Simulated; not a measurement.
MgTe: pressure series

The reference is MgTe in the wurtzite structure (space group P6_3mc, No. 186).

```
CELL_PARAMETERS angstrom
      4.60858     0.00000     0.00000
     -2.30429     3.99115     0.00000
      0.00000     0.00000     7.50079
ATOMIC_POSITIONS crystal
  Mg 0.66667 0.33333 0.00081
  Mg 0.33333 0.66667 0.50081
  Te 0.66667 0.33333 0.62439
  Te 0.33333 0.66667 0.12439
```

Cell and atoms are relaxed at each pressure.

Calculations: PBE/PAW, no SOC, earlier PAW set.

Notes on the quantities. band gap: an upper bound: an edge found on the path is not a true extremum; the base alone; enthalpy: H = E + PV relative to the base's energy.

| variant | band gap | enthalpy | shortest interatomic distance |
|---|---|---|---|
| base | 2.37 eV | – | 2.818 Å |
| pressure 4.2 GPa | 2.83 eV | +0.86 eV/atom | 2.725 Å |
| pressure 9 GPa | 3.08 eV | +1.75 eV/atom | 2.651 Å |
| pressure 18 GPa | 0.75 eV | +3.18 eV/atom | 2.595 Å |
| pressure 30 GPa | 0.75 eV | +4.92 eV/atom | 2.512 Å |
| pressure 45 GPa | 0.48 eV | +6.89 eV/atom | 2.437 Å |
| pressure 60 GPa | 0.25 eV | +8.72 eV/atom | 2.379 Å |

From pressure 18 GPa on, the axis ratios lie over 15 % from the base's, so the cell there is far from its starting form. With Te present, leaving out spin-orbit coupling can change the band edges. Load acts through the strain it causes; cell and atoms are relaxed under it. Stability against distortions was not tested. Tetrahedral semiconductors of this kind turn to denser phases somewhere between about 1 and 50 GPa; those were not computed, so compressed cells here can lie past the real transition. Along this pressure series the structure jumps between pressure 9 GPa and pressure 18 GPa; cells beyond that are another form of it. A zero or small gap of MgTe under pressure 60 GPa can be the functional's error rather than a property of the material.
